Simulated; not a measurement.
Start of a relaxation of Ir-slab on TiN(111), N-ended-slab (a run towards one local minimum of the spacing) (layers strained to one cell):

```xyz
37
Lattice="5.2394 0.0000 0.0000 -2.6197 4.5374 0.0000 0.0000 0.0000 33.6630" Properties=species:S:1:pos:R:3 pbc="T T T"
N      0.8732     1.5125     9.0000
N      0.8732     4.5374     9.0000
N     -1.7465     3.0250     9.0000
Ti    -0.8732     4.5374    10.2182
Ti     1.7465     3.0250    10.2182
Ti    -0.8732     1.5125    10.2182
N      0.0000     0.0000    11.4364
N      0.0000     3.0250    11.4364
N      2.6197     1.5125    11.4364
Ti     0.8732     1.5125    12.6546
Ti     0.8732     4.5374    12.6546
Ti    -1.7465     3.0250    12.6546
N     -0.8732     4.5374    13.8728
N      1.7465     3.0250    13.8728
N     -0.8732     1.5125    13.8728
Ti     0.0000     0.0000    15.0910
Ti     0.0000     3.0250    15.0910
Ti     2.6197     1.5125    15.0910
N      0.8732     1.5125    16.3092
N      0.8732     4.5374    16.3092
N     -1.7465     3.0250    16.3092
Ir     0.0000     1.5125    18.0117
Ir    -1.3098     3.7812    18.0117
Ir     2.6197     1.5125    18.0117
Ir     1.3098     3.7812    18.0117
Ir     0.0000     3.0250    20.2287
Ir     1.3098     0.7562    20.2287
Ir     2.6197     3.0250    20.2287
Ir     3.9295     0.7562    20.2287
Ir     1.3098     2.2687    22.4457
Ir     2.6197     0.0000    22.4457
Ir     3.9295     2.2687    22.4457
Ir     5.2394     0.0000    22.4457
Ir     0.0000     1.5125    24.6628
Ir    -1.3098     3.7812    24.6628
Ir     2.6197     1.5125    24.6628
Ir     1.3098     3.7812    24.6628
```

Calculation: PBE+D3(BJ) (plane waves to 420 eV, PAW). Spin–orbit coupling is left out; the runs are not spin-polarised. Its k-point mesh 7×7×1, Fermi–Dirac width 0.05 eV. A dipole correction is on.

Held fixed: the whole cell; x and y of atoms 30, 31, 32, 33, 34, 35, 36, 37 are held; free forces relaxed under 0.02 eV/Å.

Question: What does it relax into, and how much energy is released?

Answer: The energy falls by 5.424 eV, and the end has space group P3, which the start had and the run cannot lower; the largest move of an atom within the cell is 0.237 Å (Ti5).

```xyz
37
Lattice="5.2394 0.0000 0.0000 -2.6197 4.5374 0.0000 0.0000 0.0000 33.6630" Properties=species:S:1:pos:R:3 pbc="T T T"
N      0.8726     1.5126     9.2269
N      0.8735     4.5368     9.2269
N     -1.7461     3.0254     9.2269
Ti    -0.8743     4.5349     9.9808
Ti     1.7448     3.0272     9.9808
Ti    -0.8705     1.5128     9.9808
N      0.0000     0.0000    11.4952
N      0.0000     3.0250    11.4944
N      2.6197     1.5125    11.5021
Ti     0.8729     1.5123    12.6107
Ti     0.8736     4.5373    12.6107
Ti    -1.7465     3.0253    12.6107
N     -0.8753     4.5367    13.8066
N      1.7468     3.0271    13.8066
N     -0.8716     1.5111    13.8066
Ti     0.0000     0.0000    15.1229
Ti     0.0000     3.0250    15.1086
Ti     2.6197     1.5125    15.1393
N      0.8455     1.5173    16.0745
N      0.8829     4.5110    16.0745
N     -1.7284     3.0466    16.0745
Ir     0.0685     1.5090    17.9770
Ir    -1.3471     3.7236    17.9770
Ir     2.6197     1.5125    18.0962
Ir     1.2786     3.8423    17.9770
Ir     0.0000     3.0250    20.2450
Ir     1.3123     0.7405    20.2679
Ir     2.6048     3.0307    20.2679
Ir     3.9419     0.7662    20.2679
Ir     1.3098     2.2687    22.5138
Ir     2.6197     0.0000    22.5138
Ir     3.9295     2.2687    22.5138
Ir     5.2394     0.0000    22.5161
Ir     0.0000     1.5125    24.7630
Ir    -1.3098     3.7812    24.7630
Ir     2.6197     1.5125    24.7584
Ir     1.3098     3.7812    24.7630
```
